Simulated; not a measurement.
## BeTe, response to strain and stress

The parent structure is BeTe in the zinc blende structure (space group F-43m, No. 216; a = 5.664 Å). Axes: x, y, z lie along the cube axes.

Strains are applied to the cell and any free atomic positions relax; under biaxial strain the out-of-plane vector relaxes too; under stress the whole cell relaxes.

The values are results of PBE (plane waves to 420 eV, PAW, spin-orbit coupling left out), earlier PAW set, not measurements.

Candidates:
(a) uniaxial stress, 0.5 GPa tension along z
(b) uniaxial strain ε_yy = −2.26 %
(c) isotropic strain +1.44 %
(d) tensor shear ε_yz = −3.37 %
(e) biaxial strain −4.29 %, plane normal [001], relaxed out of plane

Base values:

The band gap is 2.03 eV.

Order them by band gap, highest first.

(c) isotropic strain +1.44 % (2.12 eV), (a) uniaxial stress, 0.5 GPa tension along z (2.00 eV), (b) uniaxial strain ε_yy = −2.26 % (1.79 eV), (e) biaxial strain −4.29 %, plane normal [001], relaxed out of plane (1.56 eV), (d) tensor shear ε_yz = −3.37 % (1.54 eV)

Spin-orbit coupling, missing from the scalar runs, can matter with Te. Stability under load was not tested beyond the relaxation.

The program is an electronic-structure code.
